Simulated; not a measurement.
A periodic model of liquid or glassy (it is in mid-quench) B50C10H20: The frame is taken from the quench, at a set temperature of 1440 K (mean kinetic temperature of the ramp that ends there 1626 K), run with the CHGNet potential and a short-range wall. The volume is set by the preparation, not predicted. It is a model cell: composition and starting density were chosen by hand, and all elements were melted together. The stretch lasted under a few ps.

```
B5CH2
1.0
    8.14232     0.00000     0.00000
    0.00000     8.14232     0.00000
    0.00000     0.00000     8.14232
B C H
50 10 20
Direct
  0.69121   0.40879   0.02065
  0.30503   0.75031   0.71803
  0.49867   0.99952   0.43312
  0.96332   0.80300   0.12412
  0.08547   0.71036   0.81548
  0.86319   0.32023   0.30385
  0.35502   0.87875   0.54785
  0.09496   0.16193   0.73076
  0.00745   0.60254   0.19630
  0.94079   0.20784   0.15747
  0.69377   0.56759   0.72905
  0.78261   0.08149   0.02392
  0.82050   0.41160   0.80604
  0.28046   0.22558   0.30587
  0.69146   0.94808   0.62569
  0.91192   0.82437   0.33422
  0.92731   0.42695   0.13863
  0.86340   0.30934   0.96421
  0.46168   0.62422   0.79651
  0.64540   0.22756   0.93934
  0.77546   0.20858   0.47341
  0.93589   0.84920   0.80504
  0.10470   0.60179   0.36988
  0.86281   0.00219   0.52641
  0.23032   0.30095   0.49714
  0.71291   0.35155   0.62399
  0.04422   0.53577   0.98903
  0.49907   0.06940   0.62364
  0.32228   0.73224   0.07336
  0.90614   0.52716   0.37167
  0.15053   0.14102   0.16661
  0.55093   0.04903   0.11152
  0.97955   0.12552   0.41147
  0.39153   0.98689   0.94353
  0.74871   0.57855   0.92245
  0.18501   0.92511   0.46980
  0.25001   0.46995   0.37985
  0.62352   0.69766   0.58902
  0.13226   0.69194   0.02577
  0.88761   0.63303   0.79536
  0.53235   0.30290   0.65014
  0.09022   0.89449   0.97177
  0.92037   0.35006   0.50014
  0.28354   0.13441   0.83780
  0.48345   0.15946   0.81821
  0.71649   0.85430   0.46139
  0.82697   0.57242   0.58953
  0.51263   0.30214   0.10898
  0.56693   0.22267   0.45094
  0.72886   0.67153   0.38982
  0.73402   0.78200   0.01546
  0.08575   0.32807   0.62253
  0.39528   0.78749   0.89334
  0.41762   0.68929   0.58844
  0.07878   0.77800   0.43114
  0.15435   0.09462   0.37365
  0.98710   0.01624   0.68803
  0.20183   0.04625   0.00841
  0.47631   0.14374   0.27024
  0.86106   0.91814   0.98599
  0.63647   0.82956   0.94916
  0.11923   0.42216   0.95160
  0.89144   0.14376   0.73294
  0.50712   0.36278   0.42225
  0.63121   0.90120   0.35315
  0.69170   0.79161   0.14584
  0.10548   0.44996   0.69818
  0.26825   0.90891   0.67940
  0.39898   0.34786   0.57558
  0.02489   0.73442   0.54167
  0.36197   0.75488   0.20089
  0.08870   0.26568   0.11245
  0.67814   0.98502   0.75157
  0.35091   0.27809   0.84343
  0.62119   0.62960   0.28604
  0.38539   0.27361   0.04157
  0.33621   0.41373   0.26920
  0.34169   0.58813   0.49398
  0.64020   0.42089   0.16199
  0.41138   0.51777   0.89064
```

These are PBE-D3(BJ), scalar-relativistic without spin-orbit coupling (plane waves to 420 eV, PAW) values and carry that method's errors. Sampling: one k-point at (1/4, 1/4, 1/4); Fermi-Dirac width 0.1 eV; no spin polarisation.

Problem. What static pressure (without the ions' kinetic part) does the frame have on this sampling and cutoff?

Solution. 4.45 GPa

Problem. Predict the force on each atom.

Solution. 
| atom | Fx | Fy | Fz |
|---|---|---|---|
| B1 | -0.27 | 0.83 | 0.54 |
| B2 | -3.40 | 0.19 | 3.48 |
| B3 | 1.20 | 0.81 | -0.43 |
| B4 | -0.92 | 1.24 | 1.85 |
| B5 | 1.87 | 0.34 | 0.41 |
| B6 | -0.24 | -0.13 | 1.93 |
| B7 | 1.84 | 0.25 | 0.99 |
| B8 | 1.97 | 0.56 | -0.94 |
| B9 | 0.01 | 0.73 | -3.03 |
| B10 | -0.44 | 0.21 | -2.23 |
| B11 | -1.91 | -0.56 | 1.18 |
| B12 | -0.15 | 2.04 | 1.50 |
| B13 | -0.40 | -0.62 | -1.42 |
| B14 | 2.20 | -0.50 | -0.32 |
| B15 | -2.38 | -0.15 | -0.86 |
| B16 | -0.13 | 0.33 | 0.34 |
| B17 | -2.94 | -1.72 | -0.44 |
| B18 | -0.23 | -3.59 | 2.21 |
| B19 | 1.22 | 1.16 | 1.06 |
| B20 | -0.07 | -1.73 | 1.24 |
| B21 | 0.91 | -0.88 | -0.32 |
| B22 | 0.84 | 4.18 | 0.18 |
| B23 | 1.62 | 0.03 | 0.20 |
| B24 | 0.36 | 1.44 | -0.45 |
| B25 | -1.40 | 0.09 | 1.39 |
| B26 | 4.26 | 2.50 | 1.46 |
| B27 | -1.22 | -2.64 | -1.26 |
| B28 | 0.57 | 1.26 | -0.91 |
| B29 | -0.02 | 0.83 | -4.22 |
| B30 | -1.96 | -0.70 | -0.11 |
| B31 | 0.64 | -1.26 | 0.84 |
| B32 | -0.30 | 2.19 | -1.67 |
| B33 | -2.97 | 0.62 | -1.08 |
| B34 | 1.42 | -1.16 | 2.15 |
| B35 | -2.54 | 2.96 | 3.45 |
| B36 | -0.71 | 0.40 | -3.01 |
| B37 | 1.07 | -2.13 | -1.22 |
| B38 | -0.81 | 1.54 | -1.96 |
| B39 | 0.78 | 4.24 | 2.61 |
| B40 | 2.29 | 0.69 | -2.76 |
| B41 | -3.61 | -2.33 | -0.17 |
| B42 | -1.92 | -1.25 | 0.22 |
| B43 | 1.15 | 1.95 | 2.42 |
| B44 | -3.41 | -0.15 | 0.88 |
| B45 | 0.17 | 0.15 | -0.70 |
| B46 | 1.01 | 0.18 | -0.74 |
| B47 | -0.17 | -1.46 | -3.40 |
| B48 | 1.32 | -1.86 | -0.44 |
| B49 | 0.73 | -1.35 | -2.17 |
| B50 | 0.90 | -2.65 | -0.23 |
| C51 | 1.29 | -2.28 | 1.81 |
| C52 | -0.04 | -0.06 | 0.56 |
| C53 | 0.97 | 0.34 | 1.33 |
| C54 | 1.54 | -1.78 | -2.76 |
| C55 | -1.28 | 1.00 | -0.84 |
| C56 | 0.47 | -0.14 | 0.66 |
| C57 | -2.83 | -0.81 | -0.04 |
| C58 | 1.22 | -1.34 | -1.39 |
| C59 | -0.76 | 0.67 | 0.86 |
| C60 | 2.30 | -2.47 | -1.88 |
| H61 | -2.12 | 0.34 | -1.76 |
| H62 | 0.89 | -0.81 | -0.77 |
| H63 | 1.04 | -1.73 | 0.15 |
| H64 | 0.89 | -0.56 | -0.25 |
| H65 | -2.10 | 1.01 | -1.16 |
| H66 | -0.18 | -0.61 | -0.65 |
| H67 | -0.03 | -1.72 | -1.15 |
| H68 | -0.02 | 0.69 | -0.35 |
| H69 | -1.25 | 0.53 | 1.43 |
| H70 | -0.04 | -0.24 | 2.07 |
| H71 | 1.28 | 0.37 | 2.34 |
| H72 | 0.08 | 0.79 | 0.46 |
| H73 | 0.57 | 0.23 | 3.67 |
| H74 | 0.53 | -0.54 | -0.30 |
| H75 | 0.94 | 0.10 | 1.08 |
| H76 | -0.13 | 1.85 | 0.66 |
| H77 | 0.64 | 1.36 | -1.05 |
| H78 | 1.41 | 1.06 | 1.06 |
| H79 | -1.25 | 0.13 | 1.45 |
| H80 | 0.14 | -0.48 | -1.24 |
(forces in eV/Å)
